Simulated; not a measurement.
Adsorption energy and surface dipole of NH2 on the 1x1 (10-10) surface of wurtzite AlN (cut with top plane Al + N), one in a 2x1 cell, started at the site 'top N', worked from the runs' numbers; total energies count from the potentials' own zero.

These are RPBE, at the PBE geometry (plane waves to 420 eV, PAW) values and carry that method's errors.

Slab: 35 atoms, 9.1 Å thick at the start under the adsorbate (thin: gaps and levels are the slab's own); k 3x4x1, smearing 0.01 eV, dipole-corrected; single point; on the structure that PBE left under its start's symmetry; spin-polarised, ending with about 1.0 μB a cell; orders that need a larger cell were not tried, no spin-orbit, no U, no dispersion correction.

```json
[
 {"quantity": "slab with the adsorbate", "value": "-15266.813 eV"},
 {"quantity": "clean slab, same cell and mesh", "value": "-14850.150 eV"},
 {"quantity": "reference, NH3(g) − ½ H2(g)", "value": "-418.637 eV"},
 {"quantity": "area of the cell", "value": "31.42 Å²"},
 {"quantity": "change of the step from the bottom to the top vacuum level", "value": "-0.404 eV"}
]
```

Task: What is the adsorption energy against this reference?

Result: E(slab + adsorbate) − E(slab) − E(reference) = 1.97 eV, so in this state the adsorbate is less stable than in the reference, at a coverage of 3.18 a nm².

Task: What dipole does adsorption add to the slab along the outward normal (Helmholtz relation, ε₀ = 0.005526 e/(V·Å))?

Result: p = −ε₀·A·ΔV = 0.070 e·Å = 0.34 D; its positive end points to the vacuum, which lowers the vacuum level.
